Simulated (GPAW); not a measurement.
Band structure of Cl (P1, 4 atoms in the cell).

```xyz
4
Lattice="2.2400 -3.1200 0.0000 2.2400 3.1200 0.0000 0.0000 0.0000 8.2600" Properties=species:S:1:pos:R:3 pbc="T T T"
Cl     3.9563     0.0031     7.3626
Cl     2.7792     0.0069     3.3188
Cl     1.6880     0.0119     5.0206
Cl     0.5365    -0.0219     0.8181
```

Method of the run: PBE, GPAW PAW datasets PBE (gpaw-data 1.0.1) (plane waves; GPAW).

Settings: mode = pw; ecut = 600 eV; xc = PBE; kpts = 5 5 2; mesh shift (steps) = 0 0 0; occupations.name = fermi-dirac; occupations.width = 0.01 eV; nbands = -6; convergence.forces = 0.001 eV/Å; convergence.bands = -4; symmetry.symmorphic = false; symmetry.tolerance = 0.0005; maxiter = 120; bandpath_npoints = 40.

The starting cell has typed, rounded lattice constants, without a prior relaxation at this level. Its atoms were displaced at random from the sites of space group no. 64.

Predict the gap along the standard path and the places of the band edges.

The gap along the path is 2.42 eV, direct at Γ to within 0.01 eV.

Levels in eV from the top of the valence band on the SCF mesh, bands 11 to 18:
| point | 11 | 12 | 13 | 14 | 15 | 16 | 17 | 18 |
|---|---|---|---|---|---|---|---|---|
| Γ | -0.69 | -0.26 | -0.09 | 0.00 | 2.42 | 3.09 | 6.93 | 7.33 |
| X | -0.93 | -0.73 | -0.20 | -0.03 | 2.62 | 2.82 | 8.63 | 9.19 |
| S | -0.61 | -0.57 | -0.16 | -0.13 | 2.88 | 2.89 | 8.29 | 8.32 |
| R | -0.49 | -0.44 | -0.03 | 0.00 | 2.73 | 2.78 | 8.54 | 8.56 |
| A | -0.50 | -0.46 | -0.41 | -0.37 | 2.67 | 2.71 | 9.16 | 9.23 |
| Z | -0.62 | -0.52 | -0.05 | -0.04 | 2.65 | 2.71 | 7.39 | 7.45 |
| Y | -1.06 | -0.92 | -0.27 | -0.03 | 2.52 | 2.80 | 8.38 | 8.64 |
| X1 | -0.93 | -0.73 | -0.20 | -0.03 | 2.62 | 2.82 | 8.63 | 9.19 |
| A1 | -0.50 | -0.46 | -0.41 | -0.37 | 2.67 | 2.71 | 9.16 | 9.23 |
| T | -0.71 | -0.62 | -0.57 | -0.47 | 2.58 | 2.62 | 8.79 | 8.90 |
